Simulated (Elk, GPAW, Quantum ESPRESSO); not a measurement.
HoRh (Pm-3m, 2 atoms in the cell) computed with different codes at matched settings

Self-consistent single point.

```xyz
2
Lattice="3.3865 0.0000 0.0000 0.0000 3.3865 0.0000 0.0000 0.0000 3.3865" Properties=species:S:1:pos:R:3 pbc="T T T"
Ho     0.0000     0.0000     0.0000
Rh     1.6932     1.6932     1.6932
```
Moments meant for the start (each program seeds them in its own way; μB, in the order of the atoms Ho Rh): 4.0 0.0.

All programs got the same cell, k-point mesh and kind of occupations, and the same starting moments (in Elk's words: spinpol = true; swidth = 0.00183747 Ha); potentials, basis and cutoffs are each program's usual ones.

| code | model | pressure (GPa) | size of the net moment (μB/atom) | cutoff |
|---|---|---|---|---|
| Elk | LDA (PW92), all-electron FP-LAPW, Elk's shipped species files, APW+lo basis with extra local orbitals | – | 1.85 | rgkmax 7.5 |
| GPAW | LDA (Perdew-Wang 92), GPAW PAW datasets LDA (gpaw-data 1.0.1) | -6.47 | 1.85 | 850 eV |
| Quantum ESPRESSO | LDA (PZ), SSSP 1.1.2 efficiency (PBE) pseudopotentials | -8.57 | 1.86 | 60 Ry |

A dash marks a value that a program does not give, or that is left out as unsure.

The spread over the programs that give each value: pressure within 2.10 GPa; the net moments nearly agree.

The starting cell comes from a database of computed structures (which also holds hypothetical and non-ambient phases and stackings), without a prior relaxation at this level. On Elk's run: Spin-orbit coupling is off. With one magnetic atom in the cell only a parallel order is possible. With U or open f shells several self-consistent states can exist. The f electrons are in the valence without U or exact exchange, which can misplace them near the Fermi level. Spin-orbit terms, which matter for f shells, are left out. Values depend on the basis (sphere radii, cutoffs, local orbitals), which need not be converged.

Question: Why do the programs differ, and what cannot be compared?

Answer: Differences of this kind can come from the potentials, where these differ, and from what each basis and cutoff leave unconverged. Quantum ESPRESSO ran LDA on pseudopotentials made for PBE, a mismatch that can shift its pressure. The valence holds different numbers of electrons (GPAW 36, Quantum ESPRESSO 38). The zero of total energies and Fermi levels follows the potentials and each program's conventions, so they are not compared here. Elk treats all electrons, but the usual bases taken here (sphere radii, linearisation, local orbitals, empty states) were not tested for convergence, so the values are no reference for the others. The same LDA comes in different parametrisations, which differ slightly. Site moments depend on each program's spheres or projections; the total moment of the cell does not.

Left out of this page: unnamed code (with a known weakness of the program); FLEUR (failed or unconverged).
